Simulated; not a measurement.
Competing hops of interstitial P in silicon with all lengths changed by +1 %, charge state +1

Defect: interstitial P in silicon with all lengths changed by +1 %, charge state +1. These are PBE, PAW (plane waves to 420 eV) values and carry that method's errors.

Settings: 64 host sites, the strained lattice (strain from the relaxed PBE one, atoms relaxed), a 2×2×2 k-point mesh shifted by half a step, smearing 0.01 eV, spin-restricted, no image-charge correction. Energies are static. The charge state is imposed; whether it is stable for some Fermi level was not computed. Sites that were not tried may lie lower.

Barriers: single points on a 3×3×3 k-point mesh shifted by half a step at the bands' geometries.

```json
[
 {"Route": "one P atom jumps by itself", "Start site over the lowest site run (eV)": "0.00", "Hop (Å)": "1.95", "Forward barrier (eV)": "0.66", "Backward barrier (eV)": "0.66", "Neighbours at the start": "6 Si at 2.40 Å", "Neighbours at the saddle": "Si at 2.14, 2 Si at 2.31 Å", "Saddle order": "not checked, on a symmetry element", "Forward, on the band's own sampling (eV)": "0.65"}
]
```

Paths come from climbing-image nudged elastic band runs.  A band can be held on a symmetry element, so unchecked saddle points there may be too high. A further band (several atoms move together, P the farthest (a rearrangement that moves the defect's centre by under 1 Å), 0.69 Å) gave 0.064 eV forward on its own sampling, 0.064 eV above the lowest site run, but one of its ends is hardly a minimum (the way back has under 0.02 eV), so it is not taken as a result.

The whole set of runs took very roughly 5 core-hours.
